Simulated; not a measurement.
**NbN under load (space group P-6m2): band-structure transport figures**

Consider the following.

```
CELL_PARAMETERS angstrom
      2.93883     0.00000     0.00000
     -1.46942     2.54510     0.00000
      0.00000     0.00000     2.85538
ATOMIC_POSITIONS crystal
  Nb 0.66667 0.33333 0.50000
  N  0.33333 0.66667 0.00000
```

All values below come from PBEsol, rigid bands (plane waves, PAW, scalar-relativistic). Condition of this run: biaxial stress xx = yy = -1 GPa (compression positive) (the target of the relaxation). Cell: cell and atoms relaxed with PBEsol, then loaded as said.

- density of states at the Fermi level: 0.231 states/(eV·cell), both spins
- bare Sommerfeld coefficient: 0.27 mJ/(mol of atoms·K²)
- Drude plasma energy: 1.80 (x), 1.80 (y), 1.44 (z) eV
- root-mean-square Fermi velocity: 3.2e5 m/s
- resistivity times τ: 150 (x), 150 (y), 240 (z) ×10⁻²² Ω·m·s

A metal at this level (no band gap); rigid bands, thermally averaged at 300 K, both spins. Spin-orbit coupling is left out. τ is one relaxation time for all states.
